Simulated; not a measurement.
Checking a run of the unnamed code on a (001) slab of Mg (cut from a parent of space group no. 194; 4 atoms in the cell). The aim is a self-consistent single point with DFT, PBE, plane waves, PAW files.

Input as run:

Unnamed-code input:
```yaml
# Mg
crystal:
  lattice:
    - [3.25339200, 0.00000000, 0.00000000]
    - [-1.62669600, 2.81751900, 0.00000000]
    - [0.00000000, 0.00000000, 19.73920000]
  atoms:
    - { symbol: Mg, position_ang: [0.00000000, 0.00000000, 13.73919381] }
    - { symbol: Mg, position_ang: [0.00000000, 0.00000000, 8.57970250] }
    - { symbol: Mg, position_ang: [-0.00000163, 1.87834694, 6.00000619] }
    - { symbol: Mg, position_ang: [1.62669763, 0.93917206, 11.15939881] }
basis:
  ecutwfc: 105.0
kpoints:
  mp_grid: { grid: [9, 9, 1] }
hamiltonian:
  xc: pbe
  pseudopotentials: { paw: { folder: ./paw }, kind: paw }
scf:
  occupations: { method: fermi_dirac, width: 0.1 }
output:
  forces: true
  eigenvalues: true
  stress: true
```

The program printed (abridged):

```
   [... lines left out ...]
WARN dft: RAYON_NUM_THREADS=1 ignored (pool sized by the plan → 1); use --threads N
Pseudopotentials: kind: paw
Pseudopotential: Mg, paw, valence charge 10
Crystal: 4 atoms, lattice volume = 180.939 Å³
Basis set: ecut = 105 eV, 447 PW (Γ), exchange–correlation on 24×24×144 points (8 copies of the dense FFT grid, shifted against one another)
Bands: 24, of which v1, the nominal top of the filled ones, is band 20 counted from 1 (19 counted from 0)
Symmetry: 6 space group operations
Space group: P3m1 (ITA 156), of the structure as read, at distance tolerance 5.7e-5 Å
k-points: 12 of 81 (time reversal used)
Initial density: superposition of atomic densities (neutral atoms: chi_scale 0, normalization atom)
Initial wavefunctions: pseudopotential atomic-orbital guess
Eigensolver: davidson
Functional: x = pbe(κ = 0.804, μ = 0.2195149727645171), c = pbe(β = 0.06672455060314922)
SCF iter   1: F=—  HF=-7335.881550 eV  |F-HF|=—  |Δ(HF+E_count)|=         —  Δρ=3.36e-1  dr2=7.77e1  ethr=3.10e-3  ⟨swp⟩=6.9  Hψ=1391  notcnv=0
all-band conjugate gradients solve this SCF's bands
preconditioner: auto → LDOS
SCF iter   2: F=—  HF=-7239.147820 eV  |F-HF|=—  |Δ(HF+E_count)|=    9.67e1  Δρ=7.45e-2  dr2=3.52e0  ethr=3.10e-3  ⟨swp⟩=3.6  Hψ=799  notcnv=0
   [... lines left out ...]
SCF iter   6: F=—  HF=-7234.727770 eV  |F-HF|=—  |Δ(HF+E_count)|=   8.78e-5  Δρ=3.06e-5  dr2=2.81e-6  ethr=2.90e-7  ⟨swp⟩=2.2  Hψ=493  notcnv=0
SCF iter   7: F=—  HF=-7234.720632 eV  |F-HF|=—  |Δ(HF+E_count)|=   7.14e-3  Δρ=6.12e-5  dr2=1.21e-5  ethr=2.50e-10  ⟨swp⟩=10.8  Hψ=1825  notcnv=0
SCF iter   8: F=—  HF=-7234.720631 eV  |F-HF|=—  |Δ(HF+E_count)|=   1.06e-6  Δρ=3.93e-5  dr2=5.16e-6  ethr=7.03e-9  ⟨swp⟩=1.6  Hψ=307  notcnv=0
SCF iter   9: F=-7234.720630 eV  HF=-7234.720630 eV  |F-HF|=7.00e-9  |Δ(HF+E_count)|=   6.52e-7  Δρ=2.45e-6  dr2=2.11e-8  ethr=2.50e-10  ⟨swp⟩=3.0  Hψ=977  notcnv=0
SCF 1 converged in 9 iterations: F = -7234.720630 eV  dr2 = 2.11e-8
Free energy (F): -7234.720630 eV
Internal energy: -7234.645240 eV  (E = F + TS)
E sigma→0 (E₀):  -7234.682935 eV
Entropy (-TS):   -0.075390 eV (-18.847 meV/atom)
Fermi energy:    -0.722433 eV
--- Forces (eV/Å), atoms counted from 1 ---
  atom   1  Mg     0.00000000    -0.00000000     1.24161912
  atom   2  Mg     0.00000000    -0.00000000    -0.04344381
  atom   3  Mg    -0.00000000    -0.00000000    -1.74993992
  atom   4  Mg    -0.00000000     0.00000000     0.55149969
--- Stress (GPa, compression-positive) ---
       -4.098816       0.000000       0.000000
        0.000000      -4.098816      -0.000000
        0.000000      -0.000000      12.825777
  P = ⅓ Tr σ = 1.5427 GPa (15.427 kbar)
  The stress holds the Pulay correction. Without it, at fixed plane waves, as pw.x and ABINIT print it: P = -1263.3829 GPa
```

**Question.** Can these results be used? Check the input.

**Answer.** The run is not sound. The fault is a basis or grid far too coarse for these potentials. The error of an incomplete plane-wave basis or grid does not cancel at such settings. To fix it, restore the cutoff that the potentials need and check convergence. The run converged in 9 iterations without an error; against the sound input the free energy goes up by 115 eV/atom and the largest force goes from 0.083 to 1.750 eV/Å.

The sound input it was made from differs as follows (other fixes are possible):
```diff
-  ecutwfc: 105.0
+  ecutwfc: 420.0
```

With that input, the run converged in 7 iterations: free energy E − TS (on the zero of these files) -7694.5260 eV; Fermi level (on the code's own zero) 1.09 eV; pressure averaged over the cell with its vacuum -0.92 GPa; largest force (vector length) 0.083 eV/Å (DFT, PBE, plane waves, PAW files).

On the sound input: the starting cell comes from a database of computed structures (which also holds hypothetical and non-ambient phases and stackings), without a prior relaxation at this level. The slab is cut from that crystal, whose layers are stacked ABAC (double hcp), not ABAB as in ordinary magnesium, and its faces are unrelaxed. Its lattice was rescaled in the plane by a random factor within 2.5 % of one. The two faces of this cut differ, and no dipole correction was used.
